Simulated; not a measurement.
Take LaCuSeO (space group P4/nmm, No. 129) as the base.

```cif
data_Cu2La2O2Se2
_chemical_formula_sum 'La2 Cu2 Se2 O2'
_space_group_name_H-M_alt 'P4/nmm :1'
_space_group_IT_number 129
_space_group_name_Hall 'P 4ab 2ab -1ab'
_cell_length_a 4.01623
_cell_length_b 4.01623
_cell_length_c 8.63667
_cell_angle_alpha 90.000
_cell_angle_beta 90.000
_cell_angle_gamma 90.000
loop_
_space_group_symop_operation_xyz
  'x, y, z'
  '-y+1/2, x+1/2, z'
  '-x, -y, z'
  'y+1/2, -x+1/2, z'
  'x+1/2, -y+1/2, -z'
  '-y, -x, -z'
  '-x+1/2, y+1/2, -z'
  'y, x, -z'
  '-x+1/2, -y+1/2, -z'
  'y, -x, -z'
  'x+1/2, y+1/2, -z'
  '-y, x, -z'
  '-x, y, z'
  'y+1/2, x+1/2, z'
  'x, -y, z'
  '-y+1/2, -x+1/2, z'
loop_
_atom_site_label
_atom_site_type_symbol
_atom_site_symmetry_multiplicity
_atom_site_Wyckoff_symbol
_atom_site_fract_x
_atom_site_fract_y
_atom_site_fract_z
_atom_site_occupancy
La1 La 2 c 0.50000 0.00000 0.14275 1
Cu1 Cu 2 b 0.50000 0.50000 0.50000 1
Se1 Se 2 c 0.00000 0.50000 0.33139 1
O1 O 2 a 0.00000 0.00000 0.00000 1
```

Levels (PAW): PBEsol (420 eV, no SOC); r2SCAN (500 eV, no SOC); HSE06 (420 eV, without spin-orbit coupling).

One geometry, relaxed with PBEsol, under each level:

| level | band gap | lowest conduction level above the VBM at special points | pressure |
|---|---|---|---|
| PBEsol | 1.42 eV | Γ 1.42 eV; Z 1.47 eV; X 2.06 eV; R 2.09 eV | -0.01 GPa |
| r2SCAN | ___ | ___ | ___ |
| HSE06 | 2.64 eV | Γ 2.64 eV; Z 2.73 eV; X 3.34 eV | – |

Give the withheld r2SCAN results.


- r2SCAN, band gap: 1.81 eV
- r2SCAN, lowest conduction level above the VBM at special points: Γ 1.81 eV; Z 1.89 eV; X 2.50 eV; R 2.55 eV
- r2SCAN, pressure: 3.81 GPa

Single points use the geometry relaxed with PBEsol. Their cutoffs differ, which shifts pressures a little. No phonon test of stability was made. No Hubbard U is applied. The final runs are not spin-polarised.
